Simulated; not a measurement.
Consider GaSe in the beta-GaS type structure (space group P6_3/mmc, No. 194; a = 3.705 Å, c = 15.508 Å).

Structures relaxed with PBEsol-D3(BJ), no SOC.

Base:

Simulated powder pattern, Cu Kα1, λ = 1.54056 Å (kinematic, ideal powder, no thermal factors, no anomalous dispersion; the 10 strongest lines at most, above 2 %, up to 2θ = 90°):

| 2θ (°) | I/Imax (%) | hkl |
|---|---|---|
| 22.92 | 59 | (004) |
| 27.78 | 84 | (100) |
| 32.83 | 100 | (103) |
| 36.31 | 27 | (104) |
| 40.41 | 34 | (105) |
| 49.14 | 68 | (110) |
| 49.99 | 83 | (107) |
| 54.88 | 32 | (114) |
| 60.36 | 17 | (203) |
| 72.71 | 26 | (207) |

After one change:

Simulated powder pattern, Cu Kα1, λ = 1.54056 Å (kinematic, ideal powder, no thermal factors, no anomalous dispersion; the 14 strongest lines at most, above 2 %, up to 2θ = 90°):

| 2θ (°) | I/Imax (%) |
|---|---|
| 10.53 | 40 |
| 21.14 | 87 |
| 27.83 | 96 |
| 29.83 | 86 |
| 35.21 | 74 |
| 42.87 | 100 |
| 49.23 | 77 |
| 52.05 | 57 |
| 54.15 | 39 |
| 61.96 | 14 |
| 62.38 | 13 |
| 67.30 | 25 |
| 74.45 | 19 |
| 87.77 | 25 |

What was done to the base?
A) two layers a cell, second turned by 180° and shifted by [0, 0], start P6_3/mmc
B) one layer a cell, next layer shifted by [0, 0], start P-6m2
C) two layers a cell, second turned by 180° and shifted by 2(a₁+a₂)/3, start P6_3/mmc
D) one layer a cell, next layer shifted by (a₁+a₂)/3, start R3m

B, one layer a cell, next layer shifted by [0, 0], start P-6m2. Its volume per atom is 24.87 Å³ against 23.04 Å³, and its space group is P-6m2 (No. 187).

Relaxations can't break the symmetry they start with, and stability was not tested.
